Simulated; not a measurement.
Start from GaN in the wurtzite structure (space group P6_3mc, No. 186; a = 3.2186 Å, c = 5.2435 Å).

It is then changed as follows: 0.0706 electrons added to each cell, a density of 1.5×10^21 cm⁻³, with a uniform compensating background at fixed cell and a 300 K Fermi–Dirac width.

Computed with DFT with PBE, PAW potentials and a 420 eV plane-wave cutoff, scalar-relativistic without spin-orbit coupling, earlier PAW set.

Base, band edges from the VBM (valence, conduction): K -2.62, 5.18; H -1.42, 6.23; M -0.96, 4.98; L -1.83, 4.31; A -0.51, 4.06; Γ 0.00, 1.71 eV.

### Question
Give the band edges at the high-symmetry points of the new zone, measured from its valence-band maximum.

### Answer
```tsv
point	valence edge (eV)	conduction edge (eV)
Γ	0.00	1.68
M	-0.96	4.94
K	-2.63	5.12
A	-0.51	4.03
L	-1.84	4.27
H	-1.43	6.20
```

The valence and conduction edges are 1.68 eV apart, both at Γ. The doped cell is metallic: its Fermi level lies 1.53 eV above the conduction-band minimum.

Carriers are added with a uniform compensating background; total energy and stress of such cells depend on the potential's zero and are not compared; many-body gap narrowing is missing at this level. Stability against distortions was not tested.
